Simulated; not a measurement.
GaN, carrier doping

The reference is GaN in the zinc blende structure (space group F-43m, No. 216).

```xyz
2
Lattice="0.0000 2.2491 2.2491 2.2491 0.0000 2.2491 2.2491 2.2491 0.0000" Properties=species:S:1:pos:R:3 pbc="T T T"
N      3.3737     3.3737     3.3737
Ga     0.0000     0.0000     0.0000
```

Carriers are added at fixed cell with a uniform background; the Fermi–Dirac width is that of 300 K.

Computed with PBEsol (plane waves to 420 eV, PAW, no SOC), earlier PAW set.

Notes on the quantities. Fermi level from band edge: Fermi level relative to the doped band's edge (positive inside the band; to 0.05 eV).

```csv
electron density (10^21 cm⁻³),Fermi level from band edge (eV)
0.5,0.90
0.7,?
1,1.25
20,2.85
```

### Question
Fit E_F = C n^s, fitted as a line in log–log form (a parabolic band gives s = 2/3) to the rows shown and predict the withheld row.

### Answer
Least squares on the printed values gives C = 1.17 eV, s = 0.30 (largest residual 0.08 eV); this predicts 1.05 eV, and the run gives 1.10 eV, in agreement.

Charged cell with a jellium background: band edges are those of the host's band count, energies are not comparable with the neutral cell, and many-body gap narrowing is missing. Stability against distortions was not tested. This is not the structure that GaN has at room temperature and ambient pressure.

The program is a first-principles code.
